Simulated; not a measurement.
Start of a relaxation of (AlN)5/(ZnO)5 wurtzite (10-10) superlattice on ZnO:

```
CELL_PARAMETERS angstrom
      3.27949     0.00000     0.00000
      0.00000     5.29381     0.00000
      0.00000     0.00000    27.19572
ATOMIC_POSITIONS crystal
  Al 0.00000 0.00000 0.00000
  N  0.00000 0.37600 0.00000
  Al 0.50000 0.50000 0.03186
  N  0.50000 0.87600 0.03186
  Al 0.50000 0.00000 0.09557
  N  0.50000 0.37600 0.09557
  Al 0.00000 0.50000 0.12742
  N  0.00000 0.87600 0.12742
  Al 0.00000 0.00000 0.19113
  N  0.00000 0.37600 0.19113
  Al 0.50000 0.50000 0.22299
  N  0.50000 0.87600 0.22299
  Al 0.50000 0.00000 0.28670
  N  0.50000 0.37600 0.28670
  Al 0.00000 0.50000 0.31856
  N  0.00000 0.87600 0.31856
  Al 0.00000 0.00000 0.38227
  N  0.00000 0.37600 0.38227
  Al 0.50000 0.50000 0.41413
  N  0.50000 0.87600 0.41413
  Zn 0.50000 0.00000 0.48079
  O  0.50000 0.37600 0.48079
  Zn 0.00000 0.50000 0.51560
  O  0.00000 0.87600 0.51560
  Zn 0.00000 0.00000 0.58522
  O  0.00000 0.37600 0.58522
  Zn 0.50000 0.50000 0.62004
  O  0.50000 0.87600 0.62004
  Zn 0.50000 0.00000 0.68966
  O  0.50000 0.37600 0.68966
  Zn 0.00000 0.50000 0.72447
  O  0.00000 0.87600 0.72447
  Zn 0.00000 0.00000 0.79409
  O  0.00000 0.37600 0.79409
  Zn 0.50000 0.50000 0.82890
  O  0.50000 0.87600 0.82890
  Zn 0.50000 0.00000 0.89852
  O  0.50000 0.37600 0.89852
  Zn 0.00000 0.50000 0.93333
  O  0.00000 0.87600 0.93333
```

All values below come from PBE (plane waves to 420 eV, PAW). Spin–orbit coupling is left out. Its k-point mesh 7×5×1, Fermi–Dirac width 0.01 eV.

Held fixed: cell quantities a, b, angles; free forces relaxed under 0.02 eV/Å.

What does it relax into, and how much energy is released?

The energy falls by 0.684 eV, and the end has space group Pmn2_1, which the start had and the run cannot lower.

```
CELL_PARAMETERS angstrom
      3.27949     0.00000     0.00000
      0.00000     5.29381     0.00000
      0.00000     0.00000    27.33606
ATOMIC_POSITIONS crystal
  Al 0.00000 0.99350 0.99937
  N  0.00000 0.35781 0.00232
  Al 0.50000 0.48558 0.03038
  N  0.50000 0.86115 0.02810
  Al 0.50000 0.98609 0.09467
  N  0.50000 0.36149 0.09657
  Al 0.00000 0.48495 0.12665
  N  0.00000 0.86150 0.12498
  Al 0.00000 0.98553 0.19110
  N  0.00000 0.36144 0.19267
  Al 0.50000 0.48553 0.22303
  N  0.50000 0.86144 0.22145
  Al 0.50000 0.98495 0.28748
  N  0.50000 0.36150 0.28915
  Al 0.00000 0.48609 0.31945
  N  0.00000 0.86149 0.31756
  Al 0.00000 0.98558 0.38375
  N  0.00000 0.36115 0.38603
  Al 0.50000 0.49350 0.41475
  N  0.50000 0.85781 0.41180
  Zn 0.50000 0.99484 0.47960
  O  0.50000 0.39255 0.47922
  Zn 0.00000 0.51355 0.51603
  O  0.00000 0.89265 0.51778
  Zn 0.00000 0.01398 0.58623
  O  0.00000 0.39400 0.58487
  Zn 0.50000 0.51551 0.61996
  O  0.50000 0.89412 0.62115
  Zn 0.50000 0.01529 0.69022
  O  0.50000 0.39447 0.68914
  Zn 0.00000 0.51529 0.72391
  O  0.00000 0.89447 0.72498
  Zn 0.00000 0.01551 0.79416
  O  0.00000 0.39412 0.79298
  Zn 0.50000 0.51398 0.82790
  O  0.50000 0.89400 0.82926
  Zn 0.50000 0.01355 0.89809
  O  0.50000 0.39265 0.89635
  Zn 0.00000 0.49484 0.93452
  O  0.00000 0.89255 0.93491
```
